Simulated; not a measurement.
BaF2 (P6₃/mmc, No. 194, 6 atoms in the cell; start mp-8644; a measured phase of this formula has another space group) was calculated with r²SCAN (PAW).

Settings: plane-wave cutoff 560 eV, 12×12×6 k mesh (along the axes of the cell as run), Fermi–Dirac smearing 0.01 eV, scalar-relativistic PAW data made under PBE.

Cell (relaxed at this level):

```cif
data_Ba2F4
_chemical_formula_sum 'Ba2 F4'
_space_group_name_H-M_alt 'P63/mmc'
_space_group_IT_number 194
_space_group_name_Hall '-P 6c 2c'
_cell_length_a 4.40220
_cell_length_b 4.40220
_cell_length_c 6.00952
_cell_angle_alpha 90.000
_cell_angle_beta 90.000
_cell_angle_gamma 120.000
loop_
_atom_site_label
_atom_site_type_symbol
_atom_site_symmetry_multiplicity
_atom_site_Wyckoff_symbol
_atom_site_fract_x
_atom_site_fract_y
_atom_site_fract_z
_atom_site_occupancy
Ba1 Ba 2 c 0.33333 0.66667 0.25000 1
F1 F 2 a 0.00000 0.00000 0.00000 1
F2 F 2 d 0.66667 0.33333 0.25000 1
```

Problem. Predict the band gap, smallest direct gap on the k points sampled and direct gap at Γ.

Solution. 
- band gap: 6.65 eV
- smallest direct gap on the k points sampled: 6.82 eV
- direct gap at Γ: 7.17 eV

Spin–orbit coupling is not included.

Static lattice: no zero-point or thermal effects.

A start named mp-… is a Materials Project structure, which need not be a measured phase.

The program is a code for electronic structure.
